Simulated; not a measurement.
Defect migration in wurtzite BeO: interstitial H, charge state -1. The step: H moves alone to another site; the atom moves 2.18 Å along (0.00, 0.00, 0.50) of the unit cell; the moving atom starts with neighbours 3 Be at 1.45; 3 O at 2.02, 3 O at 2.04 Å and ends with 3 Be at 1.45; 3 O at 2.02, 3 O at 2.04 Å. DFT values are from the program (plane-wave PAW, 420 eV unless said) in a cell of 72 host sites, spin-restricted, static, with no finite-size correction. The charge state is imposed; whether it is stable for some Fermi level was not computed. Sites that were not tried may lie lower. For the PBE band: the saddle point's order was not checked, and it lies on a symmetry element of the cell, where a band can be held.

```csv
Level,Forward barrier (eV),Cost of the band or of the saddle's single point
"PBE, the Γ point alone, band relaxed",1.76,about 4 core-minutes (a rough figure)
"PBE, a 2×2×2 k-point mesh shifted by half a step along c, same geometries",1.84,around 40 core-seconds (rough)
"r2SCAN at 500 eV, the Γ point alone, same geometries",1.89,about 28 core-seconds (a rough figure)
```

The program is an electronic-structure code.
